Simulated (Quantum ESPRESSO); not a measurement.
Output of a Quantum ESPRESSO run (abridged):

```
     Message from routine setup:
     using ibrav=0 with symmetry is DISCOURAGED, use correct ibrav instead
     G-vector sticks info
     --------------------
     sticks:   dense  smooth     PW     G-vecs:    dense   smooth      PW
     Sum        1273     637    187                72769    25633    4083

     bravais-lattice index     =            0
     lattice parameter (alat)  =       6.7865  a.u.
     unit-cell volume          =     538.4380 (a.u.)^3
     number of atoms/cell      =            4
     number of atomic types    =            2
     number of electrons       =        36.00
     number of Kohn-Sham states=           22
     kinetic-energy cutoff     =      50.0000  Ry
     charge density cutoff     =     400.0000  Ry
     scf convergence threshold =      1.0E-10
     mixing beta               =       0.5000
     number of iterations used =            8  plain     mixing
     Exchange-correlation= SLA  PW   PSX  PSC
                           (   1   4  10   8   0   0   0)

     crystal axes: (cart. coord. in units of alat)
               a(1) = (   1.000000   0.000000   0.000000 )
               a(2) = (  -0.500000   0.866025   0.000000 )
               a(3) = (   0.000000   0.000000   1.989166 )

     reciprocal axes: (cart. coord. in units 2 pi/alat)
               b(1) = (  1.000000  0.577350 -0.000000 )
               b(2) = (  0.000000  1.154701  0.000000 )
               b(3) = (  0.000000 -0.000000  0.502723 )

     ./ti_pbesol_v1.4.uspp.F.UPF
     Pseudo is Ultrasoft + core correction, Zval = 12.0
     Using radial grid of  851 points,  6 beta functions with:
     Q(r) pseudized with  6 coefficients,  rinner =    1.000   1.000   1.000
                                                       1.000   1.000

     ./te_pbesol_v1.uspp.F.UPF
     Pseudo is Ultrasoft + core correction, Zval =  6.0
     Using radial grid of  891 points,  5 beta functions with:
     Q(r) pseudized with  6 coefficients,  rinner =    1.800   1.800   1.800
                                                       1.800   1.800

     atomic species   valence    mass     pseudopotential
     Ti               12.00    47.86700     Ti( 1.00)
     Te                6.00   127.60000     Te( 1.00)

     24 Sym. Ops., with inversion, found (12 have fractional translation)

   Cartesian axes

     site n.     atom                  positions (alat units)
         1        Ti     tau(   1) = (   0.0000000   0.0000000   0.9945832  )
         2        Ti     tau(   2) = (   0.0000000   0.0000000   0.0000000  )
         3        Te     tau(   3) = (   0.5000000   0.2886751   0.4972916  )
         4        Te     tau(   4) = (   0.0000000   0.5773503   1.4918747  )

     number of k points=    16  Fermi-Dirac smearing, width (Ry)=  0.0073
                       cart. coord. in units 2pi/alat
        k(    1) = (   0.0000000   0.0000000   0.0000000), wk =   0.0136054
        k(    2) = (   0.0000000   0.0000000   0.1675744), wk =   0.0272109
        k(    3) = (   0.0000000   0.1649572   0.0000000), wk =   0.0816327
   [... 13 lines left out ...]

     Dense  grid:    72769 G-vectors     FFT dimensions: (  45,  45,  90)

     Smooth grid:    25633 G-vectors     FFT dimensions: (  32,  32,  64)

     Initial potential from superposition of free atoms

     starting charge      33.9995, renormalised to      36.0000

     negative rho (up, down):  1.281E-03 0.000E+00

     Self-consistent Calculation

     iteration #  1     ecut=    50.00 Ry     beta= 0.50
     Davidson diagonalization with overlap
     ethr =  1.00E-02,  avg # of iterations =  3.1

     Threshold (ethr) on eigenvalues was too large:
     Diagonalizing with lowered threshold

     Davidson diagonalization with overlap
     ethr =  8.13E-04,  avg # of iterations =  2.0

     negative rho (up, down):  1.194E-03 0.000E+00

     total energy              =    -291.26452275 Ry
     estimated scf accuracy    <       0.31086382 Ry

     iteration #  2     ecut=    50.00 Ry     beta= 0.50
     Davidson diagonalization with overlap
     ethr =  8.64E-04,  avg # of iterations =  5.1

     negative rho (up, down):  1.042E-03 0.000E+00

     total energy              =    -291.30907224 Ry
     estimated scf accuracy    <       0.27743767 Ry

     iteration #  3     ecut=    50.00 Ry     beta= 0.50
     Davidson diagonalization with overlap
     ethr =  7.71E-04,  avg # of iterations =  3.8

     negative rho (up, down):  9.216E-04 0.000E+00

     total energy              =    -291.36272477 Ry
     estimated scf accuracy    <       0.00535884 Ry

   [... 7 blocks of this kind left out ...]

     iteration # 11     ecut=    50.00 Ry     beta= 0.50
     Davidson diagonalization with overlap
     ethr =  2.39E-12,  avg # of iterations =  3.2

     negative rho (up, down):  8.620E-04 0.000E+00

     total energy              =    -291.36465403 Ry
     estimated scf accuracy    <          1.8E-10 Ry

     iteration # 12     ecut=    50.00 Ry     beta= 0.50
     Davidson diagonalization with overlap
     ethr =  5.02E-13,  avg # of iterations =  4.6

     negative rho (up, down):  8.620E-04 0.000E+00

     End of self-consistent calculation

          k = 0.0000 0.0000 0.0000 (  3217 PWs)   bands (ev):

   -44.5024 -44.4985 -20.9878 -20.9165 -20.8687 -20.8687 -20.8622 -20.8622
    -1.6289  -0.4053   5.2706   9.9426   9.9426  10.2187  10.6361  12.2895
    12.2895  12.4455  12.4455  12.7074  12.7074  13.3951

          k = 0.0000 0.0000 0.1676 (  3240 PWs)   bands (ev):

   -44.5014 -44.4995 -20.9701 -20.9344 -20.8671 -20.8671 -20.8638 -20.8638
    -1.3809  -0.7851   6.1656   8.2120  10.2478  10.2478  11.1323  11.1323
    11.9749  12.6099  12.6099  12.9707  12.9707  13.1112

   [... 14 blocks of this kind left out ...]

     the Fermi energy is    12.4757 ev

!    total energy              =    -291.36465403 Ry
     estimated scf accuracy    <          1.1E-12 Ry
     smearing contrib. (-TS)   =      -0.00612167 Ry
     internal energy E=F+TS    =    -291.35853237 Ry

     The total energy is F=E-TS. E is the sum of the following terms:
     one-electron contribution =     -99.73482183 Ry
     hartree contribution      =      64.71868634 Ry
     xc contribution           =     -64.99873439 Ry
     ewald contribution        =    -191.34366249 Ry

     convergence has been achieved in  12 iterations

     negative rho (up, down):  8.620E-04 0.000E+00

     Forces acting on atoms (cartesian axes, Ry/au):

     atom    1 type  1   force =     0.00000000    0.00000000   -0.00000000
   [... zero for the other atoms too ...]

     Total force =     0.000000     Total SCF correction =     0.000000

     negative rho (up, down):  8.620E-04 0.000E+00
          total   stress  (Ry/bohr**3)                   (kbar)     P=       31.02
   0.00019846   0.00000000   0.00000000           29.19        0.00        0.00
   0.00000000   0.00019846   0.00000000            0.00       29.19        0.00
   0.00000000   0.00000000   0.00023564            0.00        0.00       34.66

   JOB DONE.
```

Task: Write an input that gives this output.

Result: Other spellings and defaults could give the same log, and not every line can be read from it. The input that was run (DFT, PBEsol, plane waves, GBRV 1.5 ultrasoft (PBESOL) pseudopotentials):

```fortran
&control
  calculation = 'scf',
  outdir = './tmp/',
  pseudo_dir = './',
  tprnfor = .true.,
  tstress = .true.,
/
&system
  ibrav = 0,
  nat = 4,
  ntyp = 2,
  ecutwfc = 50,
  ecutrho = 400,
  occupations = 'smearing',
  smearing = 'fermi-dirac',
  degauss = 0.0073499,
/
&electrons
  conv_thr = 1e-10,
  mixing_beta = 0.5,
/
ATOMIC_SPECIES
Ti    47.8670  ti_pbesol_v1.4.uspp.F.UPF
Te   127.6000  te_pbesol_v1.uspp.F.UPF
ATOMIC_POSITIONS angstrom
Ti    0.00000000    0.00000000    3.57179800
Ti    0.00000000    0.00000000    0.00000000
Te    1.79562562    1.03670493    1.78589900
Te    0.00000000    2.07340987    5.35769700
K_POINTS automatic
7 7 3  0 0 0
CELL_PARAMETERS angstrom
   3.59125123     0.00000000     0.00000000
  -1.79562562     3.11011480     0.00000000
   0.00000000     0.00000000     7.14359600
```

The starting cell comes from a database of computed structures (which also holds hypothetical and non-ambient phases and stackings), without a prior relaxation at this level. Its lattice was rescaled by a random factor within 2.5 % of one. Spin polarisation is off, so a magnetic state, if there is one, cannot be reached. With a pressure of about 3 GPa the cell is away from its equilibrium volume at this level.
